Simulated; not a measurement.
zinc blende CdSe, (001) cell, strained to HgSe (CdSe held in this type, which need not be the stable form; held in plane at the lattice of HgSe): strain +1.06 and +1.06 % in plane, -1.47 % along the normal after relaxing.

```
CELL_PARAMETERS angstrom
      4.42790     0.00000     0.00000
      0.00000     4.42790     0.00000
      0.00000     0.00000     6.10485
ATOMIC_POSITIONS crystal
  Cd 0.00000 0.00000 0.00000
  Se 0.50000 0.00000 0.25000
  Cd 0.50000 0.50000 0.50000
  Se 0.00000 0.50000 0.75000
```

Methods: PBE (plane waves to 420 eV, PAW); r2SCAN (plane waves to 500 eV, PAW); PBE with spin-orbit coupling (plane waves to 420 eV, PAW); HSE06 (plane waves to 420 eV, PAW). Geometries and values that name no level are of the first. Values not marked SOC have no spin–orbit coupling; PBE gaps are too small against experiment. Its k-point mesh 7×7×5, Fermi–Dirac width 0.01 eV. HSE06 ran on meshes of its own (5×5×3); its edges and gaps are taken over the mesh and over extra points off it, mostly where PBE has its edges.

All levels ran on one geometry.

```csv
level,mesh,gap (eV),valence edge over the mean potential (eV),conduction edge (eV)
PBE,7×7×5,0.43,0.35,0.78
r2SCAN,7×7×5,0.91,0.05,0.95
HSE06,5×5×3,…,…,…
PBE+SOC,7×7×5,0.34,0.44,0.78
```

**Question.** Complete the blanks.

**Answer.** 
- HSE06, gap (eV): 1.34
- HSE06, valence edge over the mean potential (eV): -0.22
- HSE06, conduction edge (eV): 1.12
